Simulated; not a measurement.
Subject: the surface energy of the Pt(111) slab, the mean of its two faces. Reaction: 15 Pt (fcc) → cell A.

A: a slab of Pt (fcc, Fm-3m) cut along (111), 15 atoms, hexagonal cell of 4.86 Å (20.5 Å²), symmetry P-3m1, 9.2 Å thick under 16 Å of vacuum, in-plane vectors held at the crystal's; planes from bottom to top: Pt3 × 5; all atoms within 0.5 Å of the crystal's sites, so no reconstruction; spin state with PBE: run without spin.

Method: PAW, neutral cells at 0 K with nuclei at rest, on structures from PBE. The program runs with its PAW set soft_1. Other levels take these structures. The lattices are those relaxed with PBE, so at other levels the solids can be strained, which adds to the spread. A dispersion term (D3(BJ), or D4 for r2SCAN) was computed beside these levels and is taken off wherever the name lacks it. The runs are scalar-relativistic, without spin-orbit coupling.

Measured surface energy, not of this face alone: 2.49 J/m² (liquid surface tension extrapolated to 0 K by a phenomenological method; average over faces; as tabulated in Patra and co-workers, 2017, arXiv:1702.08515). It is no value for one ideal face, so it sets the scale and ranks no level.

Q: What do the levels (PBE, LDA, PBEsol, RPBE, r2SCAN) give beside the measured value?

A: 
```tsv
Level	computed (J/m²)	computed less measured
PBE	1.51	-0.98
LDA	2.13	-0.36
PBEsol	1.94	-0.55
RPBE	1.26	-1.23
r2SCAN	1.75	-0.74
```

The levels span 0.87 J/m², from RPBE (1.26) to LDA (2.13).
